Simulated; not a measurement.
Start of a relaxation of rock-salt TiN (1 1 0) on zinc-blende InP (1 1 0) (film strained to the substrate, faces as cut), prepared with a machine-learned potential:

```
CELL_PARAMETERS angstrom
      4.21436     0.00000    -0.01876
      4.21436     5.96000     0.01845
      0.22818     1.16739    26.56914
ATOMIC_POSITIONS crystal
  In 0.89766 0.95860 0.11970
  In 0.97499 0.44959 0.04179
  In 0.85204 0.94128 0.27510
  In 0.85024 0.45568 0.19683
  In 0.91719 0.89083 0.43293
  In 0.87542 0.41915 0.35471
  In 0.11912 0.81662 0.58861
  In 0.00018 0.35702 0.51111
  P  0.72267 0.19727 0.03473
  P  0.64792 0.70776 0.11502
  P  0.60197 0.20514 0.19530
  P  0.60483 0.68888 0.27561
  P  0.62743 0.16719 0.35537
  P  0.66922 0.63968 0.43563
  P  0.75402 0.10395 0.51523
  P  0.87241 0.55778 0.59667
  N  0.13666 0.79920 0.67614
  N  0.64322 0.29403 0.67793
  N  0.90166 0.53356 0.72823
  N  0.40172 0.03359 0.72784
  N  0.66467 0.26988 0.78788
  N  0.16447 0.77021 0.78774
  N  0.42565 0.00783 0.84278
  N  0.92637 0.50712 0.84283
  N  0.18906 0.74284 0.90265
  N  0.68836 0.24363 0.90245
  N  0.94515 0.48491 0.95479
  N  0.44833 0.98157 0.95250
  Ti 0.40299 0.53225 0.72881
  Ti 0.89832 0.03679 0.72863
  Ti 0.64272 0.79300 0.67667
  Ti 0.13271 0.30178 0.67505
  Ti 0.92709 0.00640 0.84376
  Ti 0.42567 0.50782 0.84355
  Ti 0.16499 0.26959 0.78680
  Ti 0.66410 0.77055 0.78711
  Ti 0.45050 0.47973 0.95386
  Ti 0.94405 0.98659 0.95537
  Ti 0.68581 0.74622 0.90210
  Ti 0.18940 0.24259 0.90180
```

The numbers are results of PBE (plane waves to 420 eV, PAW), not measurements. No spin–orbit coupling; the runs are not spin-polarised. Its k-point mesh 8×5×1, Fermi–Dirac width 0.05 eV.

Held fixed: cell quantities a, b, gamma; free forces relaxed under 0.04 eV/Å.

Problem. What does it relax into, and how much energy is released?

Solution. The energy falls by 0.438 eV, and the end has space group P1.

```
CELL_PARAMETERS angstrom
      4.21432     0.00006    -0.02609
      4.21440     5.95993     0.02749
      0.18194     1.24042    26.55902
ATOMIC_POSITIONS crystal
  In 0.95726 0.94170 0.11766
  In 0.96195 0.43679 0.04173
  In 0.99484 0.90664 0.27596
  In 0.97505 0.42644 0.19594
  In 0.03419 0.86721 0.43473
  In 0.01437 0.38704 0.35468
  In 0.09758 0.80111 0.58892
  In 0.05471 0.34373 0.51296
  P  0.70632 0.19235 0.03565
  P  0.70464 0.69471 0.11579
  P  0.72540 0.17582 0.19640
  P  0.74441 0.65695 0.27530
  P  0.76432 0.13699 0.35538
  P  0.78421 0.61691 0.43422
  P  0.80298 0.09588 0.51488
  P  0.84552 0.55302 0.59508
  N  0.07924 0.81846 0.67406
  N  0.58778 0.31058 0.67697
  N  0.84983 0.54787 0.72933
  N  0.35062 0.04722 0.72949
  N  0.61353 0.28426 0.78717
  N  0.11310 0.78475 0.78730
  N  0.37678 0.02102 0.84297
  N  0.87765 0.52021 0.84357
  N  0.14313 0.75476 0.90105
  N  0.64287 0.25491 0.90121
  N  0.90040 0.49742 0.95668
  N  0.40533 0.99262 0.95335
  Ti 0.35021 0.54759 0.72803
  Ti 0.84331 0.05445 0.72771
  Ti 0.59251 0.80615 0.67824
  Ti 0.07851 0.31823 0.67737
  Ti 0.87937 0.01845 0.84520
  Ti 0.37995 0.51785 0.84424
  Ti 0.11323 0.28464 0.78559
  Ti 0.61611 0.78158 0.78594
  Ti 0.40966 0.48854 0.95210
  Ti 0.89823 0.99935 0.95330
  Ti 0.63816 0.75970 0.90316
  Ti 0.14371 0.25418 0.90229
```
